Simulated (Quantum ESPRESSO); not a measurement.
# Convergence study of the plane-wave cutoff for GaP (R3m, 2 atoms in the cell)

```xyz
2
Lattice="1.9326 -1.1158 3.1560 0.0000 2.2316 3.1560 -1.9326 -1.1158 3.1560" Properties=species:S:1:pos:R:3 pbc="T T T"
Ga     0.0000     0.0000     0.0500
P      0.0000     0.0000     2.3670
```

Method of the run: PBE, SSSP 1.1.2 efficiency (PBE) pseudopotentials (plane waves; Quantum ESPRESSO).

Base settings: ecutwfc = 70 Ry; ecutrho = 560 Ry; occupations = smearing; smearing = fermi-dirac; degauss = 0.00147 Ry; potentials = {Ga: Ga.pbe-dn-kjpaw_psl.1.0.0.UPF, P: P.pbe-n-rrkjus_psl.1.0.0.UPF}; K_POINTS = automatic 3 3 3 0 0 0; conv_thr = 1e-10 Ry.

Moved along: ecutrho.

The second cell is the first with its lattice scaled by 0.98.

The mesh stays at the base's, so the ladder's end is converged at best in this setting alone.

Only quantities that move along the ladder and can be compared are tabulated; the gap is left out on so coarse a mesh.

The count of work is k-points × plane waves × bands × iterations; it is no time. 

The starting cell has typed, rounded lattice constants, without a prior relaxation at this level. Its lattice was rescaled by up to half a per cent. One atom was moved a little off its site on purpose. In the base run, with a pressure of about 3 GPa the cell is away from its equilibrium volume at this level.

| ecutwfc | free energy less the last step's (meV/atom) | energy of the compressed cell less the first (meV/atom) | pressure (GPa) | largest difference of a force vector from the last step's (eV/Å) | count of work / last |
|---|---|---|---|---|---|
| 24 Ry | 599.74 | 90.47 | -1.13 | 0.059 | 0.041 |
| 28 Ry | 385.78 | 96.06 | 4.41 | 0.059 | 0.052 |
| 32 Ry | 287.84 | 81.36 | 4.48 | 0.051 | 0.064 |
| 35 Ry | 225.18 | 78.57 | 2.78 | 0.041 | 0.089 |
| 42 Ry | 64.95 | 53.93 | 0.75 | 0.009 | 0.18 |
| 49 Ry | 15.34 | 48.90 | 3.21 | 0.001 | 0.15 |
| 56 Ry | 12.81 | 48.62 | 3.45 | 0.001 | 0.24 |
| 63 Ry | 8.06 | 48.57 | 3.20 | 0.000 | 0.31 |
| 70 Ry | 3.31 | 47.73 | 3.25 | 0.000 | 0.34 |
| 77 Ry | 1.82 | 47.63 | 3.37 | 0.000 | 0.98 |
| 84 Ry | 1.66 | 47.62 | 3.38 | 0.000 | 0.78 |
| 94 Ry | 1.08 | 47.56 | 3.34 | 0.000 | 0.63 |
| 105 Ry | 0.43 | 47.50 | 3.36 | 0.000 | 0.45 |
| 122 Ry | 0.29 | 47.48 | 3.37 | 0.000 | 1.8 |
| 140 Ry | 0.07 | 47.46 | 3.36 | 0.000 | 0.95 |
| 168 Ry | 0.00 | 47.45 | 3.37 | 0.000 | 1.0 |

Coarsest ecutwfc that holds the pressure within 0.5 GPa of the last step, with all finer ones: 49 Ry, at 0.15 of the last step's count of work; the step before is off by 2.6 GPa.

Coarsest ecutwfc that holds the forces within 0.01 eV/Å of the last step, with all finer ones: 42 Ry, at 0.18 of the last step's count of work; the step before is off by 0.041 eV/Å.

Coarsest ecutwfc that holds the free energy within 2 meV/atom of the last step, with all finer ones: 77 Ry; the step before is off by 3.3 meV/atom.

The energy difference between the two cells stays within 1 meV/atom of the last step's from 70 Ry on, the total only from 105 Ry on: much of the error is common to both cells and cancels.

Two neighbours can agree and both be off: 56 Ry and 63 Ry differ by 0.05 meV/atom in the energy of the compressed cell less the first, yet lie about 1.1 meV/atom from the last step.

At the lowest cutoff the pressure lies 4.5 GPa under the last step's, the usual sign of Pulay stress in an incomplete plane-wave basis.
